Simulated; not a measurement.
## MgCO3 (R-3c, No. 167)

The numbers are results of PBE-D4 (PAW), not measurements.

Settings: plane-wave cutoff 500 eV, scalar-relativistic PAW data made under PBE.

Cell: relaxed at this level.

For MgCO3 (R-3c, No. 167), the volume per atom comes out as 9.43 Å³/atom. The lattice constant a is 4.663 Å and the c axis length is 15.031 Å.

Computing time: around 2.1 core-minutes (rough).

The program is a code for electronic structure.
